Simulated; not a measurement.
The reference is HfC in the rock salt structure (space group Fm-3m, No. 225; a = 4.6513 Å; relaxed with 0.1 eV smearing). Axes: x, y, z lie along the cube axes.

Computed with DFT with PBE, PAW potentials and a 420 eV plane-wave cutoff, no spin-orbit coupling.

Strains are applied to the cell and any free atomic positions relax; under biaxial strain the out-of-plane vector relaxes too.

One change was made to it. Results:

| quantity | base | after |
|---|---|---|
| energy relative to the base (free energy F) | 0 meV/atom | +30 meV/atom |
| pressure (mean of the normal stresses, compression positive) | 0.0 GPa | 10.8 GPa |

Task: Which of these changes matches the shifts?
A) biaxial strain −1.50 %, plane normal [001], relaxed out of plane
B) biaxial strain −2.50 %, plane normal [001], relaxed out of plane
C) biaxial strain +1.50 %, plane normal [001], relaxed out of plane
D) biaxial strain +2.00 %, plane normal [001], relaxed out of plane
E) biaxial strain +2.50 %, plane normal [001], relaxed out of plane

Result: B, biaxial strain −2.50 %, plane normal [001], relaxed out of plane. For comparison, the energy relative to the base in the other runs: biaxial strain −1.50 %, plane normal [001], relaxed out of plane gives +10 meV/atom; biaxial strain +2.50 %, plane normal [001], relaxed out of plane gives +25 meV/atom; biaxial strain +1.50 %, plane normal [001], relaxed out of plane gives +9.4 meV/atom; biaxial strain +2.00 %, plane normal [001], relaxed out of plane gives +16 meV/atom.

No phonon test of stability was made. The final runs are not spin-polarised.
